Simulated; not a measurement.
BeS: response to strain

Take BeS in the zinc blende structure (space group F-43m, No. 216; a = 4.876 Å) as the base. Axes: x, y, z lie along the cube axes.

Strains are applied to the cell and any free atomic positions relax; under biaxial strain the out-of-plane vector relaxes too; under stress the whole cell relaxes.

Levels (PAW, earlier PAW set): PBE (420 eV, scalar-relativistic without spin-orbit coupling); r2SCAN (500 eV, without spin-orbit coupling).

The base cell above is that of PBE; each level relaxes its own structures.

| case | band gap, PBE | band gap, r2SCAN |
|---|---|---|
| biaxial strain −4.70 %, plane normal [001], relaxed out of plane | 2.61 eV | 3.04 eV |
| biaxial strain +0.68 %, plane normal [001], relaxed out of plane | 3.06 eV | ___ |
| isotropic strain −0.90 % | 3.09 eV | ___ |
| uniaxial strain ε_xx = −1.09 % | 3.03 eV | 3.47 eV |
| uniaxial strain ε_yy = −5.85 % | 2.50 eV | 2.92 eV |
| uniaxial strain ε_yy = −2.55 % | 2.87 eV | 3.30 eV |
| uniaxial stress, 8 GPa tension along z | 2.89 eV | ___ |
| tensor shear ε_xy = −2.97 % | 2.81 eV | 3.23 eV |
| uniaxial stress, 3 GPa compression along x | 2.85 eV | ___ |
| uniaxial stress, 8 GPa compression along z | 2.34 eV | ___ |
| strain tensor (xx, yy, zz, yz, xz, xy) = (+1.17, +0.43, −0.15, +0.48, −0.84, −1.41) % | 3.02 eV | ___ |
| strain tensor (xx, yy, zz, yz, xz, xy) = (+0.53, +0.75, −0.02, +0.44, +2.28, +0.09) % | 2.96 eV | 3.39 eV |

Q: Some entries are withheld; estimate them.

A: 
- biaxial strain +0.68 %, plane normal [001], relaxed out of plane, band gap, r2SCAN: 3.50 eV
- isotropic strain −0.90 %, band gap, r2SCAN: 3.53 eV
- uniaxial stress, 8 GPa tension along z, band gap, r2SCAN: 3.33 eV
- uniaxial stress, 3 GPa compression along x, band gap, r2SCAN: 3.30 eV
- uniaxial stress, 8 GPa compression along z, band gap, r2SCAN: 2.79 eV
- strain tensor (xx, yy, zz, yz, xz, xy) = (+1.17, +0.43, −0.15, +0.48, −0.84, −1.41) %, band gap, r2SCAN: 3.46 eV

PBE lies below r2SCAN in every row, by 0.42 eV to 0.45 eV. Near ties aside, they put the cases in the same order.

Semilocal Kohn–Sham gaps tend to fall short of experiment. Beyond what the load breaks, stability against distortions was not tested.
